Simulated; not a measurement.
```xyz
40
Lattice="-5.8473 0.0040 -5.7243 5.8472 0.0051 -5.7243 -0.0008 -8.1570 -5.7177" Properties=species:S:1:pos:R:3 pbc="T T T"
Ca     3.1807    -6.1477   -11.3451
Sr    -2.6961    -6.0906   -11.4066
Sr     2.6953    -2.0573    -5.7597
Ca    -3.1815    -2.0002    -5.8212
Sr    -0.2272    -2.0526    -2.8211
Ca    -0.2570    -2.0340    -8.5018
Ca     0.2562    -6.1139    -8.6645
Sr     0.2264    -6.0953   -14.3452
Zr     0.0000     0.0046    -5.7243
Zr     0.0000     0.0000     0.0000
Zr     2.9236     0.0026    -2.8621
Zr    -2.9236     0.0020    -2.8621
Zr     2.8944    -4.0677    -8.6326
Zr    -2.8952    -4.0802    -8.5337
Zr     0.0303    -4.0743   -11.4089
Zr    -0.0311    -4.0735    -5.7574
O      1.7241    -4.5610   -10.2933
O     -4.1636    -4.3949   -10.2192
O      4.1628    -3.7530    -6.9471
O     -1.7249    -3.5869    -6.8730
O      1.1738    -3.6769    -7.4629
O     -4.5867    -3.6630    -7.3325
O      4.5859    -4.4849    -9.8338
O     -1.1746    -4.4710    -9.7034
O     -1.2567    -7.7371   -15.5329
O     -1.1805    -7.7459    -9.7232
O      1.1797    -0.4019    -7.4431
O      1.2559    -0.4108    -1.6334
O      4.1571    -0.4082    -6.9275
O     -1.7291    -0.3662    -6.8852
O      1.7283    -7.7817   -10.2811
O     -4.1579    -7.7396   -10.2388
O     -0.1594    -6.1132   -11.9145
O     -0.1812    -6.1153    -6.3052
O      0.1805    -2.0325   -10.8611
O      0.1586    -2.0347    -5.2518
O      3.0659    -2.0319    -9.1797
O     -2.7011    -2.0336    -9.0533
O      2.7003    -6.1142    -8.1130
O     -3.0667    -6.1160    -7.9867
```

Calculation: PBE (plane waves to 420 eV, PAW). Spin–orbit coupling is left out; PBE gaps are too small against experiment. Its k-point mesh 3×3×3, Fermi–Dirac width 0.01 eV.

Task: Give the composition and order of this alloy cell, and its volume, bond lengths and gap.

Result: A 40-atom cell of (Ca,Sr)ZrO3 started in the GdFeO3-type perovskite structure, site fractions Ca 0.500, Sr 0.500, short-range order 0.00 in the first shell of the mixed sites (0 is random, a negative value favours unlike neighbours), space group P-1 at the end.
- volume per atom = 13.66 Å³
- O–Zr bonds = 2.115 Å on average, from 2.086 to 2.154 (48)
- Ca–Zr bonds = 3.533 Å on average, from 3.337 to 3.780 (32)
- O–Sr bonds = 2.678 Å on average, from 2.461 to 2.945 (32)
- Sr–Zr bonds = 3.560 Å on average, from 3.390 to 3.773 (32)
- PBE gap over the mesh and listed points off it = 3.89 eV
